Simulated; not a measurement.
Data:

```yaml
crystal:
  lattice:
    - [2.01623, 1.16407, 7.22139]
    - [-2.01623, 1.16407, 7.22139]
    - [0.00000, -2.32815, 7.22139]
  atoms:
    - { symbol: Tl, position: [0.50000, 0.50000, 0.50000] }
    - { symbol: Bi, position: [0.00000, 0.00000, 0.00000] }
    - { symbol: S, position: [0.26032, 0.26032, 0.26032] }
    - { symbol: S, position: [0.73968, 0.73968, 0.73968] }
```

No spin polarisation.

All numbers come from PBE (PAW, without spin-orbit coupling). Γ-centred 9×9×9 mesh, Fermi–Dirac width 0.05 eV.

Task: Predict the band gap, hole mass and valence-band top at Γ.

Result: 
* **Band gap**: 0.19 eV
* **Hole mass**: 0.080 mₑ along c, 0.14 mₑ across (at Γ)
* **Valence-band top at Γ (three highest levels, from the VBM)**: 0.00, -1.94, -1.94 eV

Spin-orbit coupling, missing from the scalar runs, can matter with Bi and Tl. The cells carry an imposed strain or load. Effective masses come from finite differences of ±0.01 Å⁻¹. Stability against distortions was not tested. The cell was made from TlBiS2 (space group R-3m, No. 166) by this change: isotropic strain −3.00 %. A zero or small gap of TlBiS2 under isotropic strain −3.00 % can be the functional's error rather than a property of the material.
